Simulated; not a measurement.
The parent structure is Eu in the bcc (W type) structure (space group Im-3m, No. 229; ferromagnetic; relaxed with 0.1 eV smearing).

```
CELL_PARAMETERS angstrom
     -2.19425     2.19425     2.19425
      2.19425    -2.19425     2.19425
      2.19425     2.19425    -2.19425
ATOMIC_POSITIONS crystal
  Eu 0.00000 0.00000 0.00000
```

Cartesian axes are those of the cell as printed.

Calculations: plane-wave PAW DFT at the PBE level (unnamed code 420 eV), no spin-orbit coupling.

Now apply this change: biaxial strain −3.91 %, plane normal [110], relaxed out of plane (Cartesian); in-plane vectors clamped, the third vector and the atoms free.

Question: Predict the new ratio −ε⊥/ε∥ and energy relative to the base.

Answer: The ratio −ε⊥/ε∥ amounts to 0.33; the energy increases by 15 meV/atom.

Other magnetic orders, which the real material may have, were not ruled out. The state of the 4f shell was not checked for lower solutions. Stability against distortions was not tested.
